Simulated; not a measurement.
Adsorption energy and surface dipole of H on the 1x1 (111) surface of rock-salt TiN (cut with top plane N), one in a 2x2 cell, started at the site 'bridge N (span 1.7 Å)', worked from the runs' numbers; total energies count from the potentials' own zero.

Host crystal: rock-salt TiN, a metal or without a clear band gap (PBE).

Calculation: PBE (plane waves to 420 eV, PAW).

Model: 29-atom slab, 6.9 Å thick at the start under the adsorbate (thin: gaps and levels are the slab's own), 5x5x1 mesh, Fermi-Dirac 0.1 eV, dipole correction, 12 atoms held, the rest relaxed; symmetry of the start imposed; no spin, no spin-orbit, no U, no dispersion correction. At the end it is bonded to N. In PBE it is, or lies within 0.03 eV of, the lowest of the starts that converged.

| quantity | value |
|---|---|
| slab with the adsorbate | -36192.427 eV |
| clean slab, same cell and mesh | -36175.495 eV |
| reference, ½ H2(g) | -15.872 eV |
| area of the cell | 31.24 Å² |
| change of the step from the bottom to the top vacuum level | -1.518 eV |

Q: What is the adsorption energy against this reference?

A: E(slab + adsorbate) − E(slab) − E(reference) = -1.06 eV, so in this state the adsorbate is more stable than in the reference, at a coverage of 3.20 a nm².

Q: What dipole does adsorption add to the slab along the outward normal (Helmholtz relation, ε₀ = 0.005526 e/(V·Å))?

A: p = −ε₀·A·ΔV = 0.262 e·Å = 1.26 D; its positive end points to the vacuum, which lowers the vacuum level.
